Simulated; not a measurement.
The reference is ZrS₂ in the CdI2 type structure (space group P-3m1, No. 164; a = 3.635 Å, c = 5.720 Å; layered, stacked along the Cartesian z axis). Axes: x lies along a and z along c of the hexagonal cell.

Structures relaxed with PBE-D3(BJ), no spin-orbit coupling.

Base:

Simulated powder pattern, Cu Kα, λ = 1.54184 Å (kinematic, ideal powder, no thermal factors, no anomalous dispersion; the 10 strongest lines at most, above 2 %, up to 2θ = 90°):

```csv
2θ (°),I/Imax (%),hkl
15.49,69,(001)
28.35,20,(100)
32.47,100,(011)
42.72,59,(102)
50.20,29,(110)
52.86,17,(111)
56.42,18,(103)
61.06,15,(201)
67.99,14,(022)
89.14,15,(212)
```

After one change:

Simulated powder pattern, Cu Kα, λ = 1.54184 Å (kinematic, ideal powder, no thermal factors, no anomalous dispersion; the 10 strongest lines at most, above 2 %, up to 2θ = 90°):

```
2θ (°)  I/Imax (%)
------  ----------
17.20           47
27.94           21
33.00          100
45.20           50
49.44           30
52.73           15
60.73           16
69.22           14
82.00           14
89.71           14
```

Question: What was done to the base?
A) uniaxial stress, 8 GPa compression along z
B) biaxial strain +1.94 %, plane normal [001], relaxed out of plane
C) uniaxial strain ε_zz = +5.84 %
D) uniaxial stress, 3 GPa compression along z

Answer: A, uniaxial stress, 8 GPa compression along z. Its volume per atom is 20.23 Å³ against 21.81 Å³, and its space group is P-3m1 (No. 164).

Stability under load was not tested beyond the relaxation.
